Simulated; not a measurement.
Take HgSe in the zinc blende structure (space group F-43m, No. 216) as the base.

```yaml
crystal:
  lattice:
    - [0.00000, 3.06666, 3.06666]
    - [3.06666, 0.00000, 3.06666]
    - [3.06666, 3.06666, 0.00000]
  atoms:
    - { symbol: Se, position: [0.25000, 0.25000, 0.25000] }
    - { symbol: Hg, position: [0.00000, 0.00000, 0.00000] }
```

The other end (x = 1) is CdSe in the zinc blende structure (space group F-43m, No. 216): 28.12 Å³/atom, gap 0.48 eV.

All numbers come from PBEsol, PAW, 420 eV (spin-orbit coupling left out).

Base values:

| Property | Result |
|---|---|
| Volume per atom | 28.84 Å³ |

Now apply this change: a fraction x = 0.75 of the Hg sites is given to Cd, ordered in a cell of 8 atoms (starting symmetry Cm) and fully relaxed.

Tabulated Pauling electronegativity and covalent radius: Hg 2.00, 1.32 Å; Cd 1.69, 1.44 Å.

Starting cell:

```
CELL_PARAMETERS angstrom
      0.00000    -3.04737    -3.04737
     -3.04737    -3.04737     6.09475
     -6.09475     3.04737    -3.04737
ATOMIC_POSITIONS crystal
  Se 0.43750 0.87500 0.81250
  Se 0.93750 0.87500 0.31250
  Se 0.18750 0.37500 0.06250
  Se 0.68750 0.37500 0.56250
  Cd 0.00000 0.00000 0.00000
  Hg 0.50000 0.00000 0.50000
  Cd 0.75000 0.50000 0.25000
  Cd 0.25000 0.50000 0.75000
```

Problem. Predict the new volume per atom and mean first-shell distances.

Solution. The volume per atom decreases by 0.55 Å³ (28.84 Å³ → 28.29 Å³); the mean first-shell distances comes out as Hg–Se 2.653 Å (end compound 2.656 Å), Cd–Se 2.634 Å (end compound 2.633 Å).

These are small ordered cells, not random alloys; other orderings at the same x differ. Spin-orbit coupling, missing from the scalar runs, can matter with Hg. No phonon test of stability was made. All final runs are without spin polarisation.
